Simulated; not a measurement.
We consider cubic perovskite CsPbF3, described by HSE06 (plane waves, PAW).

Input file:

Input:
```yaml
crystal:
  lattice:
    - [4.9462615169, 0.0, 0.0]
    - [0.0, 4.9462615169, 0.0]
    - [0.0, 0.0, 4.9462615169]
  atoms:
    - { symbol: Cs, position: [0.0, 0.0, 0.0] }
    - { symbol: Pb, position: [0.5, 0.5, 0.5] }
    - { symbol: F, position: [0.5, 0.0, 0.5] }
    - { symbol: F, position: [0.0, 0.5, 0.5] }
    - { symbol: F, position: [0.5, 0.5, 0.0] }
basis:
  ecutwfc: 460
  ecutrho_ratio: 4
  xc_grid: 2
kpoints:
  mp_grid: { grid: [6, 6, 6] }
hamiltonian:
  xc: hse06
  dispersion: none
  pseudopotentials: { kind: paw }
scf:
  occupations: { method: fermi_dirac, width: 0.01 }
  convergence: { dr2_threshold: 0.0000000005 }
output:
  forces: true
  stress: true
  eigenvalues: true
```

Excerpt of the program's output:

```
WARN output.stress: scf.exx.energy_threshold = 1e-6 eV is looser than the 5e-8 eV advised for a stress under a hybrid functional (1e-8 eV for each atom of the …
Crystal: 5 atoms, lattice volume = 121.013 Å³
Basis set: ecut = 460 eV, 2721 PW (Γ), exchange–correlation on 72×72×72 points (8 copies of the dense FFT grid, shifted against one another)
Bands: 27, of which v1, the nominal top of the filled ones, is band 22 counted from 1 (21 counted from 0)
Symmetry: 48 space group operations
Space group: Pm-3m (ITA 221), of the structure as read, at distance tolerance 4.9e-5 Å
k-points: 20 of 216
SCF iter   1: F=—  HF=-20006.509888 eV  |F-HF|=—  |Δ(HF+E_count)|=         —  Δρ=1.08e-3  dr2=6.08e-4
SCF iter   2: F=-20006.510208 eV  HF=-20006.510278 eV  |F-HF|=7.01e-5  |Δ(HF+E_count)|=   3.89e-4  Δρ=6.07e-4  dr2=2.45e-4
Crystal: 5 atoms, lattice volume = 121.013 Å³
Initial density: handed on by an earlier stage of this run
  ...
Crystal: 5 atoms, lattice volume = 121.013 Å³
SCF iter   6: F=—  HF=-20014.200131 eV  |F-HF|=—  |Δ(HF+E_count)|=   8.73e-9  Δρ=1.68e-6  dr2=2.33e-9
SCF iter   7: F=-20014.200131 eV  HF=-20014.200131 eV  |F-HF|=2.18e-11  |Δ(HF+E_count)|=  6.91e-10  Δρ=1.30e-7  dr2=9.75e-11
SCF 3 converged in 7 iterations: F = -20014.200131 eV  dr2 = 9.75e-11
Free energy (F): -20014.200131 eV
Internal energy: -20014.200131 eV  (E = F + TS)
E sigma→0 (E₀):  -20014.200131 eV
Fermi energy:    5.724082 eV
--- Stress (GPa, compression-positive) ---
       -1.806769       0.000000       0.000000
        0.000000      -1.806769       0.000000
        0.000000       0.000000      -1.806769
  P = ⅓ Tr σ = -1.8068 GPa (-18.068 kbar)
```

The cell is one volume of an energy–volume scan, off the minimum.

The PAW data were made under PBE.

Note: the cell is stretched beyond its equilibrium volume, as the negative pressure shows. Note: the cubic symmetry was held, so the structure can be a saddle point above a distorted one.
